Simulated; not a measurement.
```yaml
crystal:
  lattice:
    - [4.23942, 0.00000, 0.00000]
    - [-2.11971, 3.67144, 0.00000]
    - [0.00000, 0.00000, 27.65833]
  atoms:
    - { symbol: Mg, position: [0.00000, 0.00000, 0.99999] }
    - { symbol: Se, position: [0.00000, 0.00000, 0.09374] }
    - { symbol: Mg, position: [0.33333, 0.66667, 0.12445] }
    - { symbol: Se, position: [0.33333, 0.66667, 0.21838] }
    - { symbol: Mg, position: [0.66667, 0.33333, 0.24964] }
    - { symbol: Se, position: [0.66667, 0.33333, 0.34356] }
    - { symbol: Mg, position: [0.00000, 0.00000, 0.37480] }
    - { symbol: Se, position: [0.00000, 0.00000, 0.46870] }
    - { symbol: Mg, position: [0.33333, 0.66667, 0.49993] }
    - { symbol: Se, position: [0.33333, 0.66667, 0.59383] }
    - { symbol: Mg, position: [0.66667, 0.33333, 0.62506] }
    - { symbol: Se, position: [0.66667, 0.33333, 0.71896] }
    - { symbol: Mg, position: [0.00000, 0.00000, 0.75020] }
    - { symbol: Se, position: [0.00000, 0.00000, 0.84411] }
    - { symbol: Mg, position: [0.33333, 0.66667, 0.87546] }
    - { symbol: Se, position: [0.33333, 0.66667, 0.96920] }
```

All values below come from PBE (plane waves to 420 eV, PAW). Scalar-relativistic, without spin–orbit coupling; PBE gaps are too small against experiment. Its k-point mesh 9×9×2, Fermi–Dirac width 0.01 eV.

Problem. This stack holds a planar fault. Which, and at what energy?

Solution. 1 × intrinsic fault in 3C of MgSe (in a parent form that need not be the stable one), layers hcccccch; about -20 mJ/m² each.
